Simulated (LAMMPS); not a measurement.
One boundary with several potentials: a symmetric tilt boundary about [1-10] in V (bcc), boundary plane (111) of one grain on (-1-11) of the other, Σ3.

Interatomic potentials used:
- EAM-type VFe_mm.eam.fs: classical force field (static), pair style eam/fs, file VFe_mm.eam.fs (LAMMPS)
- MEAM MoCoNiVFeAlCr_2nn.meam: classical force field (static), pair style meam, file MoCoNiVFeAlCr_2nn.meam (LAMMPS); Wang, J., Kwon, H., Kim, H.S. et al. A neural network model for high entropy alloy design. npj Comput Mater 9, 60 (2023).
- MEAM library.meam-V: classical force field (static), pair style meam, file library.meam (library.meam-V) (LAMMPS); Baskes, Phys Rev B, 46, 2727-2742 (1992)

```csv
potential,energy,excess volume,lattice constant
EAM-type VFe_mm.eam.fs,1.11 J/m²,-0.18 Å,3.030 Å
MEAM MoCoNiVFeAlCr_2nn.meam,0.848 J/m²,0.09 Å,3.031 Å
MEAM library.meam-V,0.713 J/m²,0.50 Å,3.040 Å
```

Caution: the potential MEAM library.meam-V is a first-neighbour MEAM set with a 4 Å cutoff, used here without a parameter file and away from the static properties it was fitted to.

Caution (row MEAM library.meam-V): the lowest energy was reached by under three starts, so a lower structure may have been missed.
